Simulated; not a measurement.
Start from NaF in the rock salt structure (space group Fm-3m, No. 225).

```yaml
crystal:
  lattice:
    - [0.00000, 2.35059, 2.35059]
    - [2.35059, 0.00000, 2.35059]
    - [2.35059, 2.35059, 0.00000]
  atoms:
    - { symbol: Na, position: [0.00000, 0.00000, 0.00000] }
    - { symbol: F, position: [0.50000, 0.50000, 0.50000] }
```

Cartesian axes are those of the cell as printed.

Level of theory: Kohn–Sham DFT with the PBE functional, run with PAW and 420 eV plane waves, no SOC.

Strains are applied to the cell and any free atomic positions relax; under biaxial strain the out-of-plane vector relaxes too.

One change was made to it. Results:

The valence-band top at Γ (three highest levels, from the VBM) becomes 0.00, -0.07, -0.07 eV (base: 0.00, 0.00, 0.00 eV); the energy rises by 1.9 meV/atom; the electron mass becomes 0.57 mₑ (at Γ) (base: 0.56 mₑ (at Γ)); the band gap decreases by 0.16 eV (6.09 eV → 5.93 eV).

### Question
Which change produced these results?
A. biaxial strain −1.67 %, plane normal [111], relaxed out of plane
B. biaxial strain +2.50 %, plane normal [111], relaxed out of plane
C. biaxial strain +1.67 %, plane normal [111], relaxed out of plane

### Answer
C, biaxial strain +1.67 %, plane normal [111], relaxed out of plane. For comparison, the band gap in the other runs: biaxial strain +2.50 %, plane normal [111], relaxed out of plane gives 5.85 eV; biaxial strain −1.67 %, plane normal [111], relaxed out of plane gives 6.18 eV.

Effective masses come from finite differences of ±0.01 Å⁻¹. Whether these cells are dynamically stable was not tested.
